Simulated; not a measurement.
## W2C with two functionals, one layer a cell, next layer shifted by a/√3 the other way, start R-3m

Take W$_{2}$C (space group P-3m1, No. 164; a = 3.0347 Å, c = 4.6563 Å) as the base.

(Ordered CdI2-type model cell, as relaxed with PBE-D3(BJ).)

Levels (PAW): PBE-D3(BJ) (420 eV, no spin-orbit coupling); r2SCAN+rVV10 (500 eV, scalar-relativistic without spin-orbit coupling).

Each level relaxes its own structure.

```
base                 PBE-D3(BJ)  r2SCAN+rVV10
-------------------  ----------  ------------
volume per atom        12.38 Å³      12.41 Å³
lattice parameter a     3.035 Å       3.042 Å
band gap                   zero          zero
```

Now apply this change: the layers are restacked (one layer a cell, next layer shifted by a/√3 the other way, start R-3m; a/√3 is a third of the long diagonal of a hexagonal layer's cell, and shifts in brackets are in units of the in-plane vectors) and relaxed.

| quantity | PBE-D3(BJ) | r2SCAN+rVV10 |
|---|---|---|
| energy relative to the base (σ→0) (to 0.01 eV only: unlike meshes or grids) | +0.47 eV/atom | +0.46 eV/atom |
| volume per atom | 13.10 Å³ | 13.14 Å³ |
| gap between layers | 2.60 Å | 2.59 Å |
| band gap | zero | zero |

PBE-D3(BJ)'s volume per atom lies 0.04 Å³ below r2SCAN+rVV10's (0.3 %); the two agree on the band gap. Neither level is exact; r2SCAN+rVV10 is the comparison here, not a measurement.

In the restacked cell, W atoms of neighbouring layers sit directly atop each other across the gap. The R-3m symmetry holds them there, so the layers could not slide sideways as they relaxed. No phonon test of stability was made. The final runs are not spin-polarised.
